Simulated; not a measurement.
Al on the 1x1 (100) surface of rock-salt TiC (cut with top plane C + Ti), one in a 2x1 cell, energies for each (18.8 Å²). Energies are against an atom of fcc Al, without zero-point or thermal terms; each row is named by its start.

Calculation: PBE (plane waves to 420 eV, PAW).

Set-up: 17 atoms, 6.6 Å thick at the start under the adsorbate (thin: gaps and levels are the slab's own); mesh 5x10x1; 0.1 eV smearing; dipole correction on; 8 atoms held, the rest relaxed; each run with such symmetry as its start has; no spin, no spin-orbit, no U, no dispersion correction.

A negative adsorption energy means that the adsorbate is more stable on the surface than in its reference. Heights count from the host atoms within 0.3 Å of the top one.

| starting site | E_ads (eV) | height (Å) | nearest host atom (Å) | bonded to | Δ work function (eV) | lateral drift (Å) |
|---|---|---|---|---|---|---|
| top C | 0.20 | 2.06 | C 1.98 | C + 4 Ti | -0.01 | 0.0 |
| top Ti | 1.63 | 2.62 | Ti 2.74 | Ti | -1.03 | 0.0 |
| hollow C-C-Ti-Ti | 0.40 | 1.81 | C 2.31 | 2 C + 2 Ti | -0.77 | 0.0 |
| bridge C-Ti (span 2.2 Å) | 0.20 | 2.06 | C 1.99 | C + 4 Ti | -0.01 | 1.1 |
